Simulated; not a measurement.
**SiC: response to strain**

Start from SiC in the zinc blende structure (space group F-43m, No. 216; a = 4.357 Å). Axes: x, y, z lie along the cube axes.

Strains are applied to the cell and any free atomic positions relax; under biaxial strain the out-of-plane vector relaxes too.

Computed with PBEsol, PAW, 420 eV (no spin-orbit coupling).

Notes on the quantities. energy relative to the base: free energy F.

| biaxial strain, plane normal [001], relaxed out of plane (%) | energy relative to the base (meV/atom) |
|---|---|
| -3 | 26.6 |
| -2.5 | ? |
| -2 | 11.6 |
| -1.5 | 6.4 |
| -1 | 2.8 |
| -0.5 | 0.7 |
| 0 | 0.0 |

Question: Fit ΔE = Aε² + Bε³ (ε in %) to the rows shown and predict the withheld row.

Answer: Least squares on the printed values gives A = 2.76 and B = -0.066 meV/atom (largest residual 0.0 meV/atom); this predicts 18.3 meV/atom, and the run gives 18.3 meV/atom, in agreement.

No phonon test of stability was made.
